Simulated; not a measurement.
Where the default PAW files enter, the runs use the earlier of the program's two default sets.

Crystal: CaCl2 (P4_2/mnm, rutile, not sure to be the ambient phase, 6 atoms a cell, 28.6 Å³ an atom); both levels run on this one cell.

Complex bands along the normal of (100) by the program (plane waves, PAW, no spin-orbit coupling). r2SCAN gives a gap of 5.92 eV and a slowest mid-gap decay of 0.431 1/Å.

Question: What does PBE give on the same cell, and what does that do to the current through 2 nm?

Answer: Gap 5.34 eV, κ = 0.406 1/Å. The mid-gap transmission through 2 nm changes by exp(2 × 20 × (0.431 − 0.406)) = a factor of 2.7 against r2SCAN.

The program is a code for electronic structure.
